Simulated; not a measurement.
The starting structures come from a database of crystals and need not be the phases stable at ambient conditions.

Data:

```
CELL_PARAMETERS angstrom
      4.61119     0.00000     0.00000
     -2.30559     7.62372     0.00000
      2.30559     0.69727     3.93206
ATOMIC_POSITIONS crystal
  Mg 0.00164 0.50246 0.49918
  Cd 0.99899 0.99848 0.00051
  Te 0.74677 0.62015 0.12662
  Te 0.75258 0.12887 0.62371
```

Space group of this cell: R3m. The cell is taken as given; by PBEsol its mean pressure is -0.9 GPa.

Computed with PBEsol (plane waves, PAW).

The current runs along the normal of the first two printed vectors; no spin-orbit coupling. Scaled by the factor s: all lengths (ions clamped). Meshes 8×8×8 and 8×4 across the current in all rows.

| s | mean pressure (GPa) | slowest mid-gap decay constant κ (1/Å) |
|---|---|---|
| 0.98 | 1.5 | 0.096 |
| 1.00 | -0.9 | 0.086 |
| 1.02 | -2.7 | ? |

Q: Take the slope of the slowest mid-gap decay constant κ against ln s from the two given rows, extrapolate to s = 1.02, and say what the run there gives.

A: Slope = (0.096 − 0.086) / ln 0.98 = -0.495 1/Å. The line gives 0.086 + (-0.495) × ln 1.02 = 0.076 1/Å. The run gives 0.077 1/Å, close to the line.
